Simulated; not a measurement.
The parent structure is Si (space group Pm-3n, No. 223; a model cell, its experimental status unchecked).

```xyz
8
Lattice="4.8663 0.0000 0.0000 0.0000 4.8663 0.0000 0.0000 0.0000 4.8663" Properties=species:S:1:pos:R:3 pbc="T T T"
Si     1.2166     0.0000     2.4332
Si     3.6497     0.0000     2.4332
Si     0.0000     2.4332     1.2166
Si     0.0000     2.4332     3.6497
Si     2.4332     1.2166     0.0000
Si     2.4332     3.6497     0.0000
Si     0.0000     0.0000     0.0000
Si     2.4332     2.4332     2.4332
```

Cartesian axes are those of the cell as printed.

Method: PBEsol (plane waves to 420 eV, PAW, no spin-orbit coupling).

For the base:

| Item | Value |
|---|---|
| Pressure | 0.0 GPa |
| Volume per atom | 14.41 Å³ |

It is then changed as follows: tensile biaxial strain of 0.93 % in the plane normal to [110], as in epitaxy on a mismatched substrate; the out-of-plane cell vector and the atoms relax.

Problem. How does this affect the pressure?

Solution. The pressure (mean of the normal stresses, compression positive) goes from zero to -0.3 GPa.

Problem. Estimate the effect on the energy relative to the base.

Solution. The energy stays essentially unchanged.

Problem. What does the calculation give for the volume per atom after the change?

Solution. The volume per atom goes up by 0.07 Å³ to 14.48 Å³.

Without a gap, meshes like the base's 10×10×10 leave anisotropic stresses uncertain by several tenths of a GPa, and small strain energies with them. Whether these cells are dynamically stable was not tested. This is not the structure that Si has at room temperature and ambient pressure.

The program is a first-principles code.
